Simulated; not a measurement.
# A computed series for BN: response to strain

The parent structure is BN in the h-BN type structure (space group P6_3/mmc, No. 194; a = 2.5058 Å, c = 6.6162 Å; layered, stacked along the Cartesian z axis). Axes: x lies along a and z along c of the hexagonal cell.

Strains are applied to the cell and any free atomic positions relax; under biaxial strain the out-of-plane vector relaxes too.

Levels (PAW, earlier PAW set): PBE-D3(BJ) (420 eV, no spin-orbit coupling); r2SCAN+rVV10 (500 eV, no spin-orbit coupling).

The base cell above is that of PBE-D3(BJ); each level relaxes its own structures.

Notes on the quantities. pressure: mean of the normal stresses, compression positive.

```tsv
case	pressure, PBE-D3(BJ)	pressure, r2SCAN+rVV10
biaxial strain −4.40 %, plane normal [001], relaxed out of plane	40.33 GPa	41.24 GPa
biaxial strain −3.02 %, plane normal [001], relaxed out of plane	25.50 GPa	___
biaxial strain +2.40 %, plane normal [001], relaxed out of plane	-15.33 GPa	-16.15 GPa
isotropic strain +3.98 %	-22.92 GPa	___
isotropic strain +5.63 %	-29.49 GPa	___
uniaxial strain ε_xx = −0.92 %	3.39 GPa	3.57 GPa
uniaxial strain ε_xx = +2.85 %	-9.44 GPa	___
uniaxial strain ε_xx = +5.35 %	-16.46 GPa	___
uniaxial strain ε_yy = −3.68 %	14.67 GPa	15.39 GPa
uniaxial strain ε_zz = −2.46 %	0.24 GPa	0.37 GPa
strain tensor (xx, yy, zz, yz, xz, xy) = (+1.20, +0.21, −1.58, −0.01, +1.04, −0.01) %	-4.83 GPa	-5.00 GPa
```

Complete the table.


- biaxial strain −3.02 %, plane normal [001], relaxed out of plane, pressure, r2SCAN+rVV10: 26.42 GPa
- isotropic strain +3.98 %, pressure, r2SCAN+rVV10: -24.28 GPa
- isotropic strain +5.63 %, pressure, r2SCAN+rVV10: -31.26 GPa
- uniaxial strain ε_xx = +2.85 %, pressure, r2SCAN+rVV10: -9.92 GPa
- uniaxial strain ε_xx = +5.35 %, pressure, r2SCAN+rVV10: -17.30 GPa

The two levels differ by at most about 1.77 GPa. They put the cases in the same order.

Stability against distortions was not tested.
